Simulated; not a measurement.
Base system: PtS2 in the CdI2 type structure (space group P-3m1, No. 164; a = 3.584 Å, c = 4.657 Å; layered, stacked along the Cartesian z axis).

All numbers come from PBE-D3(BJ) (PAW; 420 eV plane waves; no SOC).

One change was made to it. Results:

```csv
quantity,base,after
volume per atom,17.26 Å³,15.59 Å³
c/a ratio,1.299,1.208
```

Question: Name the change that was made.
(A) pressure 1.5 GPa
(B) pressure 7.5 GPa
(C) pressure 3 GPa
(D) pressure −1 GPa
(E) pressure 0.7 GPa

Answer: B, pressure 7.5 GPa. For comparison, the volume per atom in the other runs: pressure 3 GPa gives 16.35 Å³; pressure −1 GPa gives 17.82 Å³; pressure 1.5 GPa gives 16.73 Å³; pressure 0.7 GPa gives 16.99 Å³.

Load acts through the strain it causes; cell and atoms are relaxed under it. Whether these cells are dynamically stable was not tested. No other phases were tried under pressure. The final runs are not spin-polarised.
